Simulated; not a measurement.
Take TiTe2 in the CdI2 type structure (space group P-3m1, No. 164; layered, stacked along the Cartesian z axis) as the base.

```
TiTe2
1.0
    3.69732     0.00000     0.00000
   -1.84866     3.20197     0.00000
    0.00000     0.00000     6.38398
Ti Te
1 2
Cartesian
  0.00000   0.00000   0.00000
  0.00000   2.13465   1.73072
  1.84866   1.06732   4.65326
```

Computed with PBE-D3(BJ), PAW, 420 eV (without spin-orbit coupling).

Before the change:

```
Item                Value
---------------  --------
Volume per atom  25.19 Å³
```

The change: the layers are restacked (one layer a cell, next layer shifted by a/√3 the other way, start R-3m; a/√3 is a third of the long diagonal of a hexagonal layer's cell, and shifts in brackets are in units of the in-plane vectors) and relaxed.

Starting cell:

```xyz
3
Lattice="-3.6973 0.0000 0.0000 -1.8487 -3.2020 0.0000 -1.8487 -1.0673 6.3840" Properties=species:S:1:pos:R:3 pbc="T T T"
Te    -1.8487    -1.0673     0.0000
Ti    -5.5460    -3.2020     1.7307
Te    -3.6973    -2.1346     3.4614
```

Question: Estimate the gap between layers (between the facing Te planes) after the change.

Answer: The gap between layers comes out as 3.76 Å.

Question: Estimate the effect on the volume per atom.

Answer: The volume per atom goes up by 3.12 Å³ (25.19 Å³ → 28.31 Å³).

The restacked cell kept its R-3m symmetry in the relaxation, which holds the Te atoms of neighbouring layers directly above one another, so the layers could not slide to a closer packing. Whether these cells are dynamically stable was not tested. All final runs are without spin polarisation.
